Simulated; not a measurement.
Mg2Si (Fm-3m, relaxed from the fluorite type), the quasi-harmonic free energy with the program, r2SCAN functional, plane-wave PAW. Dynamical quadrupoles are not included in the interpolation of the phonons between the solved wave vectors.

```
T (K)  α_L (10⁻⁶/K)  C_P (J/mol/K)  bulk modulus B_T (GPa)     γ
-----  ------------  -------------  ----------------------  ----
50              1.6            9.1                       …  1.15
100             6.7           34.3                    56.7  1.29
250            13.7           65.5                    55.2  1.36
350            15.1           70.9                    54.0  1.38
400            15.6           72.4                    53.4  1.38
550            16.6           75.4                    51.6  1.40
600            17.0           76.1                    51.0  1.40
650               …           76.8                    50.4  1.41
```

Question: Fill in the missing entries.

Answer: 
- 50, bulk modulus B_T (GPa): 56.9
- 650, α_L (10⁻⁶/K): 17.3

Whether this phase is the stable one at each condition was not tested.

The PAW data sets were generated under PBE and serve the other functionals too.
